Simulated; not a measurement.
The starting structures come from a database of crystals and need not be the phases stable at ambient conditions.

```
CELL_PARAMETERS angstrom
      3.01968     0.00000     0.00000
      0.00000     3.01968     0.00000
      1.50984    -1.50984     2.13524
ATOMIC_POSITIONS crystal
  Ga 0.00000 0.00000 0.00000
  N  0.50000 0.50000 0.00000
```

Space group of this cell: Fm-3m, rock salt. The cell is taken as given; by r2SCAN its mean pressure is -8.5 GPa.

Computed with r2SCAN (plane waves, PAW).

The current runs along the normal of the first two printed vectors; no spin-orbit coupling. Scaled by the factor s: all lengths (ions clamped). Meshes 14×14×14 and 10×10 across the current in all rows.

```tsv
s	mean pressure (GPa)	slowest mid-gap decay constant κ (1/Å)
0.98	5.8	?
1.00	-8.5	0.142
1.02	-19.0	0.105
```

Q: Take the slope of the slowest mid-gap decay constant κ against ln s from the two given rows, extrapolate to s = 0.98, and say what the run there gives.

A: Slope = (0.105 − 0.142) / ln 1.02 = -1.87 1/Å. The line gives 0.142 + (-1.87) × ln 0.98 = 0.180 1/Å. The run gives 0.176 1/Å, 0.004 1/Å under the line, 10 % of the predicted step.
